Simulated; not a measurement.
The parent structure is MgBr2 in the CdI2 type structure (space group P-3m1, No. 164; a = 3.820 Å, c = 6.274 Å; a model cell; layered, stacked along the Cartesian z axis).

Level of theory: PBE-D3(BJ)/PAW, scalar-relativistic without spin-orbit coupling.

For the base:

Volume per atom: 26.43 Å³
Band gap: 4.37 eV

Now apply this change: the layers are restacked (two layers a cell, second turned by 180° and not shifted, start P6_3/mmc; a/√3 is a third of the long diagonal of a hexagonal layer's cell, and shifts in brackets are in units of the in-plane vectors) and relaxed.

Starting cell:

```
CELL_PARAMETERS angstrom
     -1.90999    -3.30820     0.00000
     -1.90999     3.30820     0.00000
      0.00000     0.00000   -12.54896
ATOMIC_POSITIONS crystal
  Br 0.66667 0.33333 0.00000
  Mg 0.00000 0.00000 0.87955
  Br 0.33333 0.66667 0.75911
  Br 0.33333 0.66667 0.50000
  Mg 0.00000 0.00000 0.37955
  Br 0.66667 0.33333 0.25911
```

Question: How does this affect the energy relative to the base, volume per atom and band gap?

Answer: The energy rises by 16 meV/atom; the volume per atom goes up by 2.34 Å³ (26.43 Å³ → 28.77 Å³); the band gap goes up by 0.16 eV (4.37 eV → 4.53 eV).

Whether these cells are dynamically stable was not tested.
